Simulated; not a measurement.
## Response to strain in BaTiO3

Consider BaTiO$_{3}$ (space group P4mm, No. 99; a = 3.985 Å, c = 4.201 Å). Axes: x, y, z lie along a, b, c of the conventional cell.

Strains are applied to the cell and any free atomic positions relax; under stress the whole cell relaxes.

All numbers come from PBE, spin-orbit coupling left out.

Candidates:
(a) isotropic strain −2.90 %
(b) tensor shear ε_yz = −2.49 %
(c) uniaxial stress, 8 GPa compression along z

For the base:

The smallest direct gap is 2.39 eV.

Question: Order them by smallest direct gap, highest first.

Answer: (b) tensor shear ε_yz = −2.49 % (2.69 eV), (a) isotropic strain −2.90 % (2.38 eV), (c) uniaxial stress, 8 GPa compression along z (1.87 eV)

Stability under load was not tested beyond the relaxation. The final runs are not spin-polarised.
